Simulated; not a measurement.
Start of a relaxation of rock salt PbSe, (001) cell, strained to PbTe (held in plane at the lattice of PbTe):

```xyz
4
Lattice="4.6453 0.0000 0.0000 0.0000 4.6453 0.0000 0.0000 0.0000 5.9729" Properties=species:S:1:pos:R:3 pbc="T T T"
Pb     0.0000     0.0000     0.0000
Se     2.3226     2.3226     0.0000
Pb     2.3226     2.3226     2.9865
Se     0.0000     0.0000     2.9865
```

Level of theory: PBE (plane waves to 420 eV, PAW). Scalar-relativistic, without spin–orbit coupling. Its k-point mesh 7×7×5, Fermi–Dirac width 0.01 eV.

Held fixed: cell quantities a, b, angles; free forces relaxed under 0.01 eV/Å.

**Question.** What does it relax into, and how much energy is released?

**Answer.** The energy falls by 0.038 eV, and the end has space group I4/mmm, which the start had and the run cannot lower.

```xyz
4
Lattice="4.6453 0.0000 0.0000 0.0000 4.6453 0.0000 0.0000 0.0000 6.1345" Properties=species:S:1:pos:R:3 pbc="T T T"
Pb     0.0000     0.0000     0.0000
Se     2.3226     2.3226     0.0000
Pb     2.3226     2.3226     3.0673
Se     0.0000     0.0000     3.0673
```
